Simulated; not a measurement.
Input:

Host crystal: monolayer 1H MoS2, with a band gap (PBE, scalar-relativistic without spin-orbit coupling).

End structure of CO on monolayer 1H MoS2, one in a 3x3 cell, started at the site 'hollow S-S-S':

```
CELL_PARAMETERS angstrom
      9.55396     0.00000     0.00000
     -4.77698     8.27397     0.00000
      0.00000     0.00000    22.50000
ATOMIC_POSITIONS crystal
  Mo 0.11105 0.22221 0.50002
  Mo 0.11110 0.55556 0.50001
  Mo 0.11110 0.88890 0.50002
  Mo 0.44444 0.22222 0.50000
  Mo 0.44444 0.55556 0.50000
  Mo 0.44444 0.88890 0.50001
  Mo 0.77778 0.22222 0.49998
  Mo 0.77778 0.55556 0.50000
  Mo 0.77779 0.88895 0.50002
  S  0.22223 0.11114 0.56948
  S  0.22222 0.44445 0.56948
  S  0.22222 0.77778 0.56948
  S  0.55558 0.11114 0.56946
  S  0.55556 0.44444 0.56946
  S  0.55555 0.77778 0.56948
  S  0.88883 0.11117 0.56947
  S  0.88886 0.44442 0.56946
  S  0.88886 0.77777 0.56948
  S  0.22218 0.11110 0.43055
  S  0.22220 0.44443 0.43055
  S  0.22221 0.77779 0.43055
  S  0.55552 0.11109 0.43053
  S  0.55555 0.44445 0.43054
  S  0.55557 0.77780 0.43055
  S  0.88889 0.11111 0.43053
  S  0.88891 0.44448 0.43053
  S  0.88890 0.77782 0.43055
  C  0.99930 0.00070 0.74206
  O  0.04857 0.95143 0.77717
```

Slab: 29 atoms; k 2x2x1, smearing 0.01 eV, dipole-corrected; single point; on the structure that PBE left under its start's symmetry; no spin, no spin-orbit, no U, no dispersion correction. At the end no host atom lies within bonding distance. In PBE it is, or lies within 0.03 eV of, the lowest of the starts that converged; the order may differ at this level.

A negative adsorption energy means that the adsorbate is more stable on the surface than in its reference.

Question: What change of the step from the bottom to the top vacuum level, against the clean slab does HSE06, at the PBE geometry give?

Answer: -0.026 eV

Question: Estimate the adsorption energy against CO(g) at the same level that HSE06, at the PBE geometry returns for this input.

Answer: -0.006 eV
